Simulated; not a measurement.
Consider BaTiO3 in the cubic perovskite structure (space group Pm-3m, No. 221; a = 4.019 Å).

Calculations: PBE (PAW, no spin-orbit coupling).

One change was made to it. Results:

| quantity | base | after |
|---|---|---|
| gap between the host's bands | 1.78 eV | 2.04 eV |
| Fermi level relative to the doped band's edge (positive inside the band; to 0.05 eV) | – | +0.25 eV |
| gap character | indirect, R → Γ | indirect, R → Γ |

**Question.** Name the change that was made.
A. holes 1.0×10^22 cm⁻³
B. electrons 2.0×10^22 cm⁻³

**Answer.** A, holes 1.0×10^22 cm⁻³. For comparison, the Fermi level from band edge in the other runs: holes 7.0×10^21 cm⁻³ gives +0.20 eV; electrons 2.0×10^22 cm⁻³ gives +1.05 eV.

Carriers are added with a uniform compensating background; total energy and stress of such cells depend on the potential's zero and are not compared. Each relaxation kept the symmetry of its starting cell; stability was not tested. Run without spin polarisation: BaTiO3.
